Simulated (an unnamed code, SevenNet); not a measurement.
# Equilibrium lattice constant a of CdO (model structure, started from the h-BN type, P6₃/mmc, No. 194, 4 atoms in the cell) at several levels of theory

No measured value is used here.

```csv
level (code),value (Å)
SevenNet-l3i5,3.905
LDA (unnamed code),3.800
PBE (unnamed code),3.902
PBE-D3(BJ) (unnamed code),___
```

Complete the blanks.


- PBE-D3(BJ) (unnamed code), value (Å): 3.870

At every level the cell shrank by over 20 % in volume from its start: c fell from 8.88 Å to between 4.67 and 4.87 Å, so the layers closed up and each atom has five neighbours (three in its plane, one above and one below). The values of a belong to this structure, not to a layered h-BN type. The unnamed code's density-functional and Hartree–Fock values are scalar-relativistic unless marked +SOC, with PAW data made under PBE.

Machine-learned potentials (SevenNet-l3i5) are trained on DFT data: a solid inside that data is no test of them.

A model structure was made by putting elements into a prototype or built by hand; it is no filed structure, need not be a known phase, and can be a saddle point held by its symmetry.
